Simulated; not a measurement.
# Step by step: reaction energy

Consider the reaction energy. Reaction: 1/2 H2 (gas) + H2O (gas) → H3O (Ama2). The sign is products less reactants.

H3O (Ama2), 8 atoms in the primitive cell, which is half the conventional one and is the cell of the energies below; this is a structure built by hand that this text hasn't matched to a measured one. Conventional cell: a = 4.0581 Å, b = 5.7761 Å, c = 5.8229 Å, α = β = γ = 90.00°.

Method: PAW, neutral cells at 0 K with nuclei at rest, on structures from PBE+D3(BJ). The program runs with its default PAW set. Other levels take these structures. The lattices are those relaxed with PBE+D3(BJ), so at other levels the solids can be strained, which adds to the spread.

Total energies of the cells in eV, at zero smearing width. They compare only within one column; the weights balance every element.

| cell | atoms | weight | r2SCAN+D4 | LDA |
|---|---|---|---|---|
| H3O (Ama2) | 8 | +1 | -1228.91226 | -1201.21349 |
| H2 (gas) | 2 | −1 | -31.89039 | -30.95272 |
| H2O (gas) | 3 | −2 | -600.36588 | -586.15620 |

r2SCAN+D4: (-1228.91226) − (-31.89039) − 2 × (-600.36588) = 3.710 eV; dividing by 2 gives 1.85 eV.

LDA: (-1201.21349) − (-30.95272) − 2 × (-586.15620) = 2.052 eV; dividing by 2 gives 1.03 eV.

What follows from the r2SCAN+D4 value: Per mole of the reaction as written, 1.855 eV × 96.485 = 179.0 kJ.
